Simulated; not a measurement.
Substrate model: C(111) 1x1 surface, 12 top atoms, 3 bilayers, bottom bilayer H-capped and fixed, every top atom capped by H; cell 7.5 x 8.7 Å; two neighbouring H replaced by NH2; about 5 Å thick over the host's atoms, 36 atoms held. Method: PBE-D3(BJ) (plane waves to 420 eV, PAW). Sampling: 2x1x1 k points. The slab states were run without spin polarisation. A thicker slab, a larger cell or a denser mesh can move such energies by a tenth of an eV or more. All energies are electronic energies at 0 K, without vibrations. Each state was relaxed from one prepared geometry.

End state of this step: SiH4 exchanges a ligand with a surface N-H group and H2 forms. Atoms near the product:

```
atom     x (Å)  y (Å)   z (Å)
------  ------  -----  ------
H(14)   -0.018  8.667   7.808
H(29)   -0.025  4.382   7.814
H(30)    1.247  6.543   7.810
H(61)   -3.732  6.603   7.799
H(76)   -2.514  8.701   7.810
C(79)   -1.257  6.530   6.700
H(92)   -2.492  4.347   7.810
H(93)   -1.258  6.530   7.807
H(95)   -0.634  6.035  10.372
Si(a0)   1.855  3.755   9.658
H(a1)   -1.115  6.609  10.453
H(a2)    0.374  3.839   9.926
H(a3)    2.435  2.540  10.338
H(a4)    2.366  4.853  10.586
```

**Question.** What energy does it take to move H2 into the gas, one a cell, with the surface relaxed behind it, and what are its closest contacts before it leaves?

**Answer.** 0.08 eV. Its closest contacts to the rest of the cell: H(95)...H(a2) 2.46 Å, H(a1)...H(93) 2.65 Å, H(95)...H(93) 2.69 Å.
